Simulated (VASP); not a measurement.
# SrO: stress against strain

SrO (rock salt, Fm-3m, 16.915 Å³/atom and stress up to 0.08 GPa in the relaxed cell, cube axes along x, y and z) under a strain ε along a cube axis (axis z), the other axes held. PBEsol in VASP (plane waves, PAW), 600 eV, 10×10×10 Γ-centred mesh, Gaussian smearing 0.05 eV; ions are relaxed, or left where forces stay under 0.02 eV/Å, within the symmetry of each cell. Stress is positive for a compressed cell.

Here s stands for strain and y for stress zz.

```csv
strain (%),stress zz (GPa)
-1.50,2.99
-1.00,1.90
-0.50,0.87
0.00,-0.08
0.50,-0.98
1.00,-1.82
1.50,-2.60
3.00,?
```

Problem. Using a straight line, estimate the missing y at s = 3.00 from the other rows, showing the fit.

Solution. Means: s 0, y 0.040. About the means, the sum of products is -13.030 and the sum of squares of s is 7.0000; the slope is their ratio. Least squares gives y = 0.040 - 1.8614·s. Residuals (row less fit): 0.158, -0.001, -0.101, -0.120, -0.089, 0.001, 0.152; standard error 0.127 (degrees of freedom: 5). The slope gives the elastic constant C11 = 186 ± 5 GPa (± standard error of the fit, which holds the terms cut off). At the withheld row, y = 0.040 - 1.8614 × 3.0 = -5.544 GPa. The calculation gives -4.65 GPa, 0.894 GPa above the prediction (11.7 % of the range of y in the table). The row lies outside the fitted rows, so this is an extrapolation. From the scatter of the fitted rows alone, a prediction at this place has a standard error of 0.198 GPa, so the miss is 4.5 times that.

A polynomial of degree 2 through the 12 other runs of the series gives -4.58 there, so most of the miss is curvature that the fit leaves out. Rows are the converged runs of the series near zero and its far end, less any whose ions stayed unrelaxed beside relaxed ones; series whose fitted rows scatter by over a few per cent of the range, as at a crossing or softening among them, aren't shown in this form. Most that stay on the fit to the last digits aren't either.
